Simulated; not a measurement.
# Σ57 (227) [1-10] symmetric tilt, annealed from start 1, in Al (fcc)

Prepared with Mendelev's EAM (Al_mm.eam.fs) (LAMMPS): 40 ps at 600 K, cooling over 40 ps and minimisation with the cell free along the normal, at the potential's lattice parameter; then scaled to the PBE one. Geometry as solved with PBE, support functions at accuracy medium on the grid of 420 eV (unnamed code).

```xyz
576
Lattice="21.58 0.00 0.00 0.00 17.15 0.00 0.00 0.00 26.55" Properties=species:S:1:pos:R:3 pbc="T T T"
Al     4.46     1.48     0.50
Al     1.92     1.49     1.94
Al     9.28     0.06    26.88
Al     6.74     0.06     1.74
Al     4.16     0.06     2.95
Al     1.55     0.06     4.31
Al    14.06     1.48    26.67
Al    11.56     1.48     1.57
Al     8.99     1.48     2.78
Al     6.41     1.48     4.12
Al     3.81     1.48     5.39
Al     1.21     1.48     6.73
Al    21.16    14.34     0.67
Al    16.30     2.91     1.41
Al    13.77     0.06     2.63
Al    11.23     0.06     3.98
Al     8.66     0.06     5.23
Al     6.07     0.06     6.55
Al     3.47     0.06     7.79
Al     0.81     0.06     9.15
Al    20.87     4.34     3.05
Al    18.45     0.06     3.15
Al    16.00     1.48     3.85
Al    13.45     1.48     5.11
Al    10.92     1.48     6.42
Al     8.35     1.48     7.66
Al     5.77     1.49     8.95
Al     3.08     1.48    10.15
Al    20.53     0.06     5.46
Al    18.08    15.77     5.73
Al    15.64     0.06     6.34
Al    13.14     0.06     7.59
Al    10.62     0.06     8.84
Al     8.09     0.06    10.07
Al     5.36     0.06    11.32
Al     2.63     0.06    12.49
Al    20.15     1.48     7.87
Al    17.68     2.91     8.22
Al    15.23     1.49     8.98
Al    12.99     0.06    10.36
Al    10.56     1.48    11.30
Al     7.67     1.48    12.40
Al     4.84     1.48    13.68
Al    19.73     0.06    10.23
Al    16.95     0.06    10.88
Al    14.76     1.49    12.02
Al    12.55     0.06    13.21
Al     0.29     1.48    11.62
Al    18.88     1.48    12.49
Al    16.60     2.91    13.69
Al    20.98     0.06    13.92
Al     4.46     4.34     0.50
Al     1.92     4.34     1.94
Al     9.28     2.91    26.88
Al     6.74     2.91     1.74
Al     4.16     2.91     2.95
Al     1.55     2.91     4.31
Al    14.06     4.34    26.67
Al    11.56     4.34     1.57
Al     8.99     4.34     2.78
Al     6.41     4.34     4.12
Al     3.81     4.34     5.39
Al     1.21     4.34     6.73
Al    21.16     2.91     0.67
Al    16.30     5.77     1.41
Al    13.77     2.91     2.63
Al    11.23     2.91     3.98
Al     8.66     2.91     5.23
Al     6.07     2.91     6.55
Al     3.47     2.91     7.79
Al     0.81     2.91     9.15
Al    20.87     7.20     3.05
Al    18.45     2.91     3.15
Al    16.00     4.34     3.85
Al    13.45     4.34     5.11
Al    10.92     4.34     6.42
Al     8.35     4.34     7.65
Al     5.77     4.34     8.95
Al     3.08     4.34    10.15
Al    20.53     2.91     5.46
Al    18.08     1.48     5.73
Al    15.64     2.91     6.34
Al    13.14     2.91     7.59
Al    10.62     2.91     8.84
Al     8.09     2.91    10.07
Al     5.36     2.91    11.32
Al     2.63     2.91    12.49
Al    20.15     4.34     7.87
Al    17.68     5.77     8.22
Al    15.23     4.34     8.98
Al    12.99     2.91    10.36
Al    10.56     4.34    11.30
Al     7.67     4.34    12.40
Al     4.84     4.34    13.68
Al    19.73     2.91    10.23
Al    16.95     2.91    10.88
Al    14.75     4.34    12.03
Al    12.55     2.91    13.21
Al     0.29     4.34    11.62
Al    18.88     4.34    12.49
Al    16.60     5.77    13.69
Al    20.98     2.91    13.92
Al     4.46     7.20     0.50
Al     1.92     7.20     1.94
Al     9.28     5.77    26.88
Al     6.74     5.77     1.74
Al     4.16     5.77     2.95
Al     1.55     5.77     4.31
Al    14.06     7.20    26.67
Al    11.56     7.20     1.57
Al     8.99     7.20     2.78
Al     6.41     7.20     4.12
Al     3.81     7.20     5.39
Al     1.21     7.20     6.73
Al    21.16     5.77     0.67
Al    16.30     8.63     1.41
Al    13.77     5.77     2.63
Al    11.23     5.77     3.97
Al     8.66     5.77     5.23
Al     6.07     5.77     6.55
Al     3.47     5.77     7.79
Al     0.81     5.77     9.15
Al    20.87    12.92     3.05
Al    18.45     8.63     3.15
Al    16.00     7.20     3.85
Al    13.45     7.20     5.11
Al    10.92     7.20     6.42
Al     8.35     7.20     7.66
Al     5.77     7.20     8.95
Al     3.08     7.20    10.15
Al    20.53     5.77     5.46
Al    18.08     4.34     5.73
Al    15.64     5.77     6.34
Al    13.14     5.77     7.59
Al    10.62     5.77     8.84
Al     8.09     5.77    10.07
Al     5.36     5.77    11.32
Al     2.63     5.77    12.49
Al    20.15     7.20     7.87
Al    17.68     8.63     8.22
Al    15.23     7.20     8.98
Al    12.99     5.77    10.36
Al    10.56     7.20    11.30
Al     7.67     7.20    12.40
Al     4.84     7.20    13.68
Al    19.73     5.77    10.23
Al    16.94     5.77    10.88
Al    14.76     7.20    12.02
Al    12.55     5.77    13.21
Al     0.29     7.20    11.62
Al    18.88     7.20    12.49
Al    16.60     8.63    13.69
Al    20.98     5.77    13.92
Al     4.46    10.06     0.50
Al     1.92    10.06     1.94
Al     9.28     8.63    26.88
Al     6.74     8.63     1.74
Al     4.16     8.63     2.95
Al     1.55     8.63     4.31
Al    14.06    10.06    26.67
Al    11.56    10.06     1.57
Al     8.99    10.06     2.78
Al     6.41    10.06     4.13
Al     3.81    10.06     5.39
Al     1.21    10.06     6.73
Al    20.87    10.06     3.05
Al    16.30    11.49     1.41
Al    13.77     8.63     2.63
Al    11.23     8.63     3.97
Al     8.66     8.63     5.23
Al     6.07     8.63     6.55
Al     3.47     8.63     7.79
Al     0.81     8.63     9.15
Al    21.16     8.63     0.67
Al    18.45    11.49     3.15
Al    16.00    10.06     3.85
Al    13.45    10.06     5.11
Al    10.92    10.06     6.42
Al     8.35    10.06     7.65
Al     5.77    10.06     8.95
Al     3.08    10.06    10.15
Al    20.53     8.63     5.46
Al    18.08     7.20     5.73
Al    15.64     8.63     6.34
Al    13.14     8.63     7.59
Al    10.62     8.63     8.84
Al     8.09     8.63    10.07
Al     5.36     8.63    11.32
Al     2.63     8.63    12.49
Al    20.15    10.06     7.87
Al    17.68    11.49     8.22
Al    15.23    10.06     8.98
Al    12.99     8.63    10.36
Al    10.55    10.06    11.30
Al     7.67    10.06    12.40
Al     4.84    10.06    13.68
Al    19.73     8.63    10.23
Al    16.95     8.63    10.88
Al    14.76    10.06    12.02
Al    12.55     8.63    13.21
Al     0.29    10.06    11.62
Al    18.88    10.06    12.49
Al    16.60    11.49    13.69
Al    20.97     8.63    13.92
Al     4.46    12.92     0.50
Al     1.92    12.92     1.94
Al     9.28    11.49    26.88
Al     6.74    11.49     1.74
Al     4.16    11.49     2.95
Al     1.55    11.49     4.31
Al    14.06    12.92    26.67
Al    11.55    12.92     1.57
Al     8.99    12.92     2.78
Al     6.41    12.92     4.12
Al     3.81    12.92     5.39
Al     1.21    12.92     6.73
Al    21.16    11.49     0.67
Al    16.30    14.34     1.41
Al    13.77    11.49     2.63
Al    11.23    11.49     3.97
Al     8.66    11.49     5.23
Al     6.07    11.49     6.55
Al     3.47    11.49     7.79
Al     0.81    11.49     9.15
Al    20.87    15.77     3.05
Al    18.56    10.06    26.88
Al    16.00    12.92     3.85
Al    13.45    12.92     5.11
Al    10.92    12.92     6.42
Al     8.35    12.92     7.66
Al     5.77    12.92     8.95
Al     3.08    12.92    10.15
Al    20.53    11.49     5.46
Al    18.08    10.06     5.73
Al    15.64    11.49     6.34
Al    13.14    11.49     7.59
Al    10.62    11.49     8.84
Al     8.09    11.49    10.07
Al     5.36    11.49    11.32
Al     2.63    11.49    12.49
Al    20.15    12.92     7.87
Al    17.68    14.34     8.22
Al    15.23    12.92     8.98
Al    12.99    11.49    10.36
Al    10.55    12.91    11.30
Al     7.67    12.92    12.40
Al     4.84    12.92    13.68
Al    19.73    11.49    10.23
Al    16.95    11.49    10.88
Al    14.76    12.92    12.03
Al    12.55    11.49    13.21
Al     0.29    12.92    11.62
Al    18.88    12.92    12.49
Al    16.60    14.35    13.69
Al    20.98    11.49    13.92
Al     4.46    15.77     0.50
Al     1.92    15.77     1.94
Al     9.28    14.34    26.88
Al     6.74    14.34     1.74
Al     4.16    14.34     2.95
Al     1.55    14.34     4.31
Al    14.06    15.77    26.67
Al    11.56    15.77     1.57
Al     8.99    15.77     2.78
Al     6.41    15.77     4.12
Al     3.81    15.77     5.39
Al     1.21    15.77     6.73
Al    18.56    15.77    26.88
Al    16.30     0.06     1.41
Al    13.77    14.34     2.63
Al    11.23    14.34     3.98
Al     8.66    14.34     5.23
Al     6.07    14.34     6.55
Al     3.47    14.34     7.79
Al     0.81    14.34     9.15
Al    20.87     1.48     3.05
Al    18.45    14.34     3.15
Al    16.00    15.77     3.85
Al    13.45    15.77     5.11
Al    10.92    15.77     6.42
Al     8.35    15.77     7.66
Al     5.77    15.77     8.95
Al     3.08    15.77    10.15
Al    20.53    14.34     5.46
Al    18.08    12.92     5.73
Al    15.64    14.34     6.34
Al    13.14    14.34     7.59
Al    10.62    14.34     8.84
Al     8.09    14.34    10.07
Al     5.36    14.34    11.32
Al     2.63    14.34    12.49
Al    20.15    15.77     7.87
Al    17.68     0.06     8.22
Al    15.23    15.77     8.98
Al    12.99    14.35    10.36
Al    10.55    15.77    11.30
Al     7.67    15.77    12.40
Al     4.84    15.77    13.68
Al    19.73    14.34    10.23
Al    16.95    14.35    10.88
Al    14.76    15.77    12.03
Al    12.55    14.34    13.21
Al     0.29    15.77    11.62
Al    18.88    15.77    12.49
Al    16.60     0.06    13.69
Al    20.98    14.34    13.92
Al     1.80     1.48    25.84
Al     6.61     0.06    25.65
Al     3.93     0.05    24.64
Al     1.24     0.06    23.49
Al    11.42     1.48    25.45
Al     8.77     1.48    24.46
Al     6.07     1.48    23.30
Al     3.39     1.48    22.23
Al     0.72     1.48    21.10
Al    18.56     1.48    26.88
Al    16.17     0.06    25.25
Al    13.53     0.06    24.19
Al    10.89     0.06    23.08
Al     8.23     0.06    22.05
Al     5.53     0.06    20.90
Al     2.86     0.06    19.83
Al     0.19     0.06    18.71
Al    20.69     1.48    24.87
Al    18.14     1.48    23.90
Al    15.54     1.48    22.76
Al    12.95     1.48    21.68
Al    10.33     1.48    20.66
Al     7.69     1.48    19.65
Al     4.98     1.48    18.49
Al     2.33     1.48    17.43
Al    20.18     0.06    22.44
Al    17.57     0.06    21.38
Al    14.96     0.06    20.24
Al    12.38     0.06    19.16
Al     9.82     0.06    18.26
Al     7.11     0.06    17.32
Al     4.44     0.06    16.06
Al     2.01    15.77    14.75
Al    19.64     1.48    20.01
Al    16.99     1.48    18.88
Al    14.28     1.48    17.69
Al    12.00     0.06    16.15
Al     9.34     1.48    15.96
Al     7.07     2.91    14.69
Al    19.12     0.06    17.60
Al    16.42     0.06    16.46
Al    14.33    15.77    14.89
Al     9.86     0.06    13.66
Al    21.28     1.48    16.32
Al    18.62     1.48    15.21
Al     1.80     4.34    25.84
Al     6.61     2.91    25.65
Al     3.93     2.91    24.64
Al     1.24     2.91    23.49
Al    11.42     4.34    25.45
Al     8.77     4.34    24.46
Al     6.07     4.34    23.30
Al     3.39     4.34    22.23
Al     0.72     4.34    21.10
Al    18.45     5.77     3.15
Al    16.17     2.91    25.25
Al    13.53     2.91    24.19
Al    10.89     2.91    23.08
Al     8.23     2.91    22.05
Al     5.53     2.91    20.90
Al     2.86     2.91    19.83
Al     0.19     2.91    18.71
Al    20.69     4.34    24.87
Al    18.14     4.34    23.90
Al    15.54     4.34    22.76
Al    12.95     4.34    21.68
Al    10.33     4.34    20.66
Al     7.69     4.34    19.65
Al     4.98     4.34    18.49
Al     2.33     4.34    17.43
Al    20.18     2.91    22.44
Al    17.57     2.91    21.38
Al    14.96     2.91    20.24
Al    12.38     2.91    19.16
Al     9.82     2.91    18.26
Al     7.11     2.91    17.32
Al     4.44     2.91    16.06
Al     2.01     1.49    14.75
Al    19.64     4.34    20.01
Al    16.99     4.34    18.88
Al    14.28     4.34    17.69
Al    12.00     2.91    16.15
Al     9.34     4.34    15.96
Al     7.07     5.77    14.69
Al    19.12     2.91    17.60
Al    16.42     2.91    16.46
Al    14.33     1.49    14.89
Al     9.86     2.91    13.66
Al    21.28     4.34    16.32
Al    18.62     4.34    15.21
Al     1.80     7.20    25.84
Al     6.61     5.77    25.65
Al     3.93     5.77    24.64
Al     1.24     5.77    23.49
Al    11.42     7.20    25.45
Al     8.77     7.20    24.46
Al     6.07     7.20    23.30
Al     3.39     7.20    22.23
Al     0.72     7.20    21.10
Al    18.56     4.34    26.88
Al    16.17     5.77    25.25
Al    13.53     5.77    24.19
Al    10.89     5.77    23.08
Al     8.23     5.77    22.05
Al     5.53     5.77    20.90
Al     2.86     5.77    19.83
Al     0.19     5.77    18.71
Al    20.69     7.20    24.87
Al    18.14     7.20    23.90
Al    15.54     7.20    22.76
Al    12.95     7.20    21.68
Al    10.33     7.20    20.66
Al     7.69     7.20    19.65
Al     4.98     7.20    18.49
Al     2.33     7.20    17.43
Al    20.18     5.77    22.44
Al    17.57     5.77    21.38
Al    14.96     5.77    20.24
Al    12.38     5.77    19.16
Al     9.82     5.77    18.26
Al     7.11     5.77    17.32
Al     4.44     5.77    16.06
Al     2.01     4.34    14.75
Al    19.64     7.20    20.01
Al    16.99     7.20    18.88
Al    14.28     7.20    17.69
Al    12.00     5.77    16.15
Al     9.34     7.20    15.96
Al     7.07     8.63    14.69
Al    19.12     5.77    17.60
Al    16.42     5.77    16.46
Al    14.33     4.34    14.89
Al     9.86     5.77    13.66
Al    21.28     7.20    16.32
Al    18.62     7.20    15.22
Al     1.80    10.06    25.84
Al     6.61     8.63    25.65
Al     3.93     8.63    24.64
Al     1.24     8.63    23.49
Al    11.42    10.06    25.45
Al     8.77    10.06    24.46
Al     6.07    10.06    23.30
Al     3.39    10.06    22.23
Al     0.72    10.06    21.10
Al    18.56     7.20    26.88
Al    16.17     8.63    25.25
Al    13.53     8.63    24.19
Al    10.89     8.63    23.08
Al     8.23     8.63    22.05
Al     5.53     8.63    20.90
Al     2.86     8.63    19.83
Al     0.19     8.63    18.71
Al    20.69    10.06    24.87
Al    18.14    10.06    23.90
Al    15.54    10.06    22.76
Al    12.95    10.06    21.68
Al    10.33    10.06    20.66
Al     7.69    10.06    19.65
Al     4.98    10.06    18.49
Al     2.33    10.06    17.43
Al    20.18     8.63    22.44
Al    17.57     8.63    21.38
Al    14.96     8.63    20.24
Al    12.38     8.63    19.16
Al     9.82     8.63    18.26
Al     7.11     8.63    17.32
Al     4.44     8.63    16.06
Al     2.01     7.20    14.75
Al    19.64    10.06    20.01
Al    16.99    10.06    18.88
Al    14.28    10.06    17.69
Al    12.00     8.63    16.15
Al     9.34    10.06    15.96
Al     7.07    11.49    14.69
Al    19.12     8.63    17.60
Al    16.42     8.63    16.45
Al    14.33     7.20    14.89
Al     9.86     8.63    13.66
Al    21.28    10.06    16.32
Al    18.62    10.06    15.21
Al     1.80    12.92    25.84
Al     6.61    11.49    25.65
Al     3.93    11.49    24.64
Al     1.24    11.49    23.49
Al    11.42    12.92    25.45
Al     8.77    12.92    24.46
Al     6.07    12.91    23.30
Al     3.39    12.91    22.23
Al     0.72    12.92    21.10
Al    18.56    12.92    26.88
Al    16.17    11.49    25.25
Al    13.53    11.49    24.19
Al    10.89    11.49    23.08
Al     8.23    11.49    22.05
Al     5.53    11.49    20.90
Al     2.86    11.49    19.83
Al     0.19    11.49    18.71
Al    20.69    12.92    24.87
Al    18.14    12.92    23.90
Al    15.54    12.92    22.76
Al    12.95    12.92    21.68
Al    10.33    12.92    20.66
Al     7.69    12.92    19.65
Al     4.98    12.92    18.49
Al     2.33    12.92    17.43
Al    20.18    11.49    22.44
Al    17.57    11.49    21.38
Al    14.96    11.49    20.24
Al    12.38    11.49    19.16
Al     9.82    11.49    18.26
Al     7.11    11.49    17.32
Al     4.44    11.49    16.06
Al     2.01    10.06    14.75
Al    19.64    12.92    20.01
Al    16.99    12.92    18.88
Al    14.28    12.91    17.69
Al    12.00    11.49    16.15
Al     9.34    12.92    15.96
Al     7.07    14.34    14.69
Al    19.12    11.49    17.60
Al    16.42    11.49    16.45
Al    14.33    10.06    14.89
Al     9.86    11.49    13.66
Al    21.28    12.92    16.32
Al    18.62    12.92    15.22
Al     1.79    15.77    25.84
Al     6.61    14.34    25.65
Al     3.93    14.34    24.64
Al     1.24    14.34    23.49
Al    11.42    15.77    25.45
Al     8.77    15.77    24.46
Al     6.07    15.77    23.30
Al     3.39    15.77    22.23
Al     0.72    15.77    21.10
Al    21.16     0.06     0.67
Al    16.17    14.34    25.25
Al    13.53    14.34    24.19
Al    10.89    14.34    23.08
Al     8.23    14.34    22.06
Al     5.53    14.34    20.90
Al     2.86    14.34    19.83
Al     0.19    14.34    18.71
Al    20.69    15.77    24.87
Al    18.14    15.77    23.90
Al    15.54    15.77    22.76
Al    12.95    15.77    21.68
Al    10.33    15.77    20.66
Al     7.69    15.77    19.65
Al     4.98    15.77    18.49
Al     2.33    15.77    17.43
Al    20.18    14.34    22.44
Al    17.57    14.34    21.38
Al    14.96    14.34    20.24
Al    12.38    14.34    19.16
Al     9.82    14.34    18.26
Al     7.11    14.34    17.32
Al     4.44    14.34    16.06
Al     2.01    12.92    14.75
Al    19.64    15.77    20.01
Al    16.99    15.77    18.88
Al    14.28    15.77    17.69
Al    12.00    14.35    16.15
Al     9.34    15.77    15.96
Al     7.07     0.06    14.69
Al    19.12    14.34    17.60
Al    16.42    14.34    16.46
Al    14.33    12.91    14.89
Al     9.86    14.34    13.66
Al    21.28    15.77    16.32
Al    18.62    15.77    15.22
```
